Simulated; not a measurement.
# How the c axis length of HgO (model structure, started from the cinnabar type, P3₂21, No. 154, 6 atoms in the cell) moves with the method

No measured value is used here.

**Question.** Put these levels in order of the c axis length that they give for HgO (model structure, started from the cinnabar type, P3₂21, No. 154, 6 atoms in the cell), smallest first: PBE, PBE-D3(BJ), PBEsol.

**Answer.** PBEsol (8.743 Å), PBE-D3(BJ) (8.844 Å), PBE (9.012 Å)

Density-functional levels without +SOC have no spin–orbit coupling. The program's density-functional and Hartree–Fock values are scalar-relativistic unless marked +SOC, with PAW data made under PBE.

A model structure was made by putting elements into a prototype or built by hand; it is no filed structure, need not be a known phase, and can be a saddle point held by its symmetry.
